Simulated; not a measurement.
Input:

```
CELL_PARAMETERS angstrom
      3.15468     0.00000     0.00000
     -1.57734     2.73203     0.00000
      0.00000     0.00000     6.65459
ATOMIC_POSITIONS crystal
  S  0.66667 0.33333 0.26326
  W  0.33333 0.66667 0.50000
  S  0.66667 0.33333 0.73674
```

This is WS₂ in a hypothetical stacking, not the usual 2H form: one layer per cell, each directly above the last, relaxed within P-6m2. No spin polarisation.

Method: PBE-D3(BJ), without spin-orbit coupling. k-mesh 12×12×5 (Γ-centred); smearing 0.05 eV (Fermi–Dirac).

Problem. Predict the gap character and band gap.

Solution. 
- Gap character (in this cell's own zone, which can be folded): indirect, A → k = (0.167, 0.167, 0) in the run's primitive reciprocal basis
- Band gap: 1.28 eV

Spin-orbit coupling is missing from the scalar runs, and it is large for W. Relaxations can't break the symmetry they start with, and stability was not tested.
